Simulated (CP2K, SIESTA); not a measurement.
A SIESTA input for a self-consistent single point of a (001) slab of Hf (cut from a parent of space group no. 194; 4 atoms in the cell) (DFT, GGA PBE, numerical atomic orbitals TZP, PseudoDojo PBE standard norm-conserving potentials (rewritten from UPF to PSML)):

```
# files in the folder: Hf.psml (PseudoDojo PBE standard)
SystemName  Hf
SystemLabel Hf

NumberOfAtoms                4
NumberOfSpecies              1
%block ChemicalSpeciesLabel
  1 72 Hf
%endblock ChemicalSpeciesLabel
LatticeConstant              1.0 Ang
%block LatticeVectors
     3.242500000    0.000000000    0.000000000
    -1.621250000    2.808088000    0.000000000
     0.000000000    0.000000000   19.567600000
%endblock LatticeVectors
AtomicCoordinatesFormat      Fractional
%block AtomicCoordinatesAndAtomicSpecies
     0.316833000    0.667817000    0.306847000  1
     0.674811000    0.330001000    0.437803000  1
     0.327814000    0.664825000    0.561667000  1
     0.680543000    0.337357000    0.693682000  1
%endblock AtomicCoordinatesAndAtomicSpecies

XC.functional                GGA
XC.authors                   PBE
PAO.BasisSize                TZP
PAO.EnergyShift              0.01 Ry
MeshCutoff                   400 Ry
%block kgrid.MonkhorstPack
    9   0   0  0.0
    0   9   0  0.0
    0   0   1  0.0
%endblock kgrid.MonkhorstPack
OccupationFunction           MP
OccupationMPOrder            0
ElectronicTemperature        0.05 eV

MaxSCFIterations             150
SCF.Mixer.Method             Broyden
SCF.Mixer.Weight             0.25
SCF.Mixer.History            6
SCF.DM.Tolerance             1.0E-04
Diag.ParallelOverK           true
WriteForces                  true
```

Give the CP2K input for the same structure, mesh, smearing and functional.

One input that does it (others would too):

```
&GLOBAL
  PROJECT bulk
  RUN_TYPE ENERGY_FORCE
  PRINT_LEVEL MEDIUM
&END GLOBAL
&FORCE_EVAL
  METHOD Quickstep
  STRESS_TENSOR ANALYTICAL
  &DFT
    BASIS_SET_FILE_NAME BASIS_MOLOPT
    POTENTIAL_FILE_NAME GTH_POTENTIALS
    &QS
      METHOD GPW
      EPS_DEFAULT 1E-10
    &END QS
    &MGRID
      CUTOFF 500
      REL_CUTOFF 50
      NGRIDS 5
    &END MGRID
    &SCF
      SCF_GUESS ATOMIC
      EPS_SCF 1E-6
      MAX_SCF 100
      ADDED_MOS 9
      &DIAGONALIZATION
        ALGORITHM STANDARD
      &END DIAGONALIZATION
      &MIXING
        METHOD BROYDEN_MIXING
        ALPHA 0.3
        NBUFFER 10
        BETA 1.5
      &END MIXING
      &SMEAR ON
        METHOD GAUSSIAN
        SIGMA [eV] 0.05
      &END SMEAR
    &END SCF
    &KPOINTS
      SCHEME MONKHORST-PACK 9 9 1
    &END KPOINTS
    &XC
      &XC_FUNCTIONAL PBE
      &END XC_FUNCTIONAL
    &END XC
    &PRINT
      &MO
        EIGENVALUES T
        OCCUPATION_NUMBERS T
        NDIGITS 8
        FILENAME mo
        &EACH
          QS_SCF 0
        &END EACH
        ADD_LAST NUMERIC
      &END MO
      &MULLIKEN ON
      &END MULLIKEN
    &END PRINT
  &END DFT
  &SUBSYS
    &CELL
      ABC 3.24250000 3.24250054 19.56760000
      ALPHA_BETA_GAMMA 90.00000000 90.00000000 119.99999445
      PERIODIC XYZ
    &END CELL
    &COORD
      Hf      -0.05536731     1.87528890     6.00425936
      Hf       1.65306055     0.92667185     8.56675398
      Hf      -0.01491064     1.86688710    10.99047519
      Hf       1.65972064     0.94732814    13.57369190
    &END COORD
    &KIND Hf
      BASIS_SET DZVP-MOLOPT-SR-GTH
      POTENTIAL GTH-PBE-q12
    &END KIND
  &END SUBSYS
  &PRINT
    &FORCES ON
    &END FORCES
    &STRESS_TENSOR ON
    &END STRESS_TENSOR
  &END PRINT
&END FORCE_EVAL
```

Basis settings and potentials, where a program has them, do not carry over. This input uses DFT PBE, GPW, DZVP-MOLOPT-SR-GTH basis, GTH-PBE potentials (GTH_POTENTIALS).

The starting cell comes from a database of computed structures (which also holds hypothetical and non-ambient phases and stackings), without a prior relaxation at this level. The slab is cut from that crystal, and its faces are unrelaxed. Its lattice was rescaled in the plane by a random factor within 2.5 % of one. For this run, on top of that: atoms moved at random.
